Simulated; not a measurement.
Worked calculations on one periodic cell of amorphous Hf18O37Sr: Hf18O37Sr, 56 atoms, volume 728.9 Å³, made by a melt-quench on the CHGNet potential and relaxed with DFT. O atoms were pushed apart under 1.9 Å during the dynamics, to hinder bonds among them. It is a model cell: composition and starting density were chosen by hand, and all elements were melted together. Cycles of charging were run to anneal it. All values below come from PBE, scalar-relativistic without spin-orbit coupling (plane waves to 420 eV, PAW). Sampling: a 2×2×2 Γ-centred mesh; Fermi-Dirac width 0.02 eV; no spin polarisation. Its volume was relaxed, its shape was free, and it stands at a mean pressure of 0.1 GPa with stress components up to 0.1 GPa; the relaxation ran on the zone centre alone. Its density went from a set 8.83 to 8.87 g/cm³. The cell is small and was quenched far faster than a real film, so it is one sample of the glass.

Question: Count formal charges (Hf +4, O -2, Sr +2). What does the count lead one to expect at the Fermi level, and what does the calculation give?

Answer: 18 × (+4) + 37 × (-2) + 1 × (+2) = 0. The charges balance, so the anion-derived valence states can be full and a gap can open. On this mesh the highest filled and lowest empty level lie 3.83 eV apart, the PBE gap of this cell, with a localised state at one edge or both.

Four energies for an added electron at PBE on the zone centre alone (charged cells in a uniform background, spin-polarised): neutral at the neutral geometry -307616.152 eV; charged at the neutral geometry -307600.265 eV; charged and relaxed -307600.520 eV; neutral at the charged geometry -307615.643 eV.

Question: Find the two relaxation energies and their sum, the reorganisation energy.

Answer: On charging: -307600.265 − (-307600.520) = 0.255 eV. On discharging: -307615.643 − (-307616.152) = 0.509 eV. The sum is 0.764 eV. The carrier's level spreads over 7 of the 56 atoms' worth, so it counts as partly localised, most on one Hf atom with neighbours O 2.06 Å, O 2.10 Å, O 2.14 Å, O 2.15 Å, O 2.17 Å, O 2.22 Å (neutral geometry). The values are uncorrected: the image energy of a point charge in this cell, 2.84 × 14.40 / (2 × 9.0) = 2.3 eV before screening, is screened by electrons alone at the fixed geometry and by ions too after relaxing, and the carrier can be spread before it relaxes, so the charging term can be off by up to that value times 1/ε∞, some tenths of an eV. The discharging term compares two neutral cells, which have no such image energy. PBE's self-interaction favours spread-out carriers, so a hybrid can localise more.

Four energies for a hole at PBE on the zone centre alone (charged cells in a uniform background, spin-polarised): neutral at the neutral geometry -307616.152 eV; charged at the neutral geometry -307627.981 eV; charged and relaxed -307628.248 eV; neutral at the charged geometry -307615.331 eV.

Question: Find the two relaxation energies and their sum, the reorganisation energy.

Answer: On charging: -307627.981 − (-307628.248) = 0.267 eV. On discharging: -307615.331 − (-307616.152) = 0.821 eV. The sum is 1.088 eV. The carrier's level spreads over 3 of the 56 atoms' worth, so it counts as localised, most on one O atom with neighbours Hf 1.99 Å, Hf 2.06 Å, Hf 2.33 Å (neutral geometry). The values are uncorrected: the image energy of a point charge in this cell, 2.84 × 14.40 / (2 × 9.0) = 2.3 eV before screening, is screened by electrons alone at the fixed geometry and by ions too after relaxing, and the carrier can be spread before it relaxes, so the charging term can be off by up to that value times 1/ε∞, some tenths of an eV. The discharging term compares two neutral cells, which have no such image energy. PBE's self-interaction favours spread-out carriers, so a hybrid can localise more.
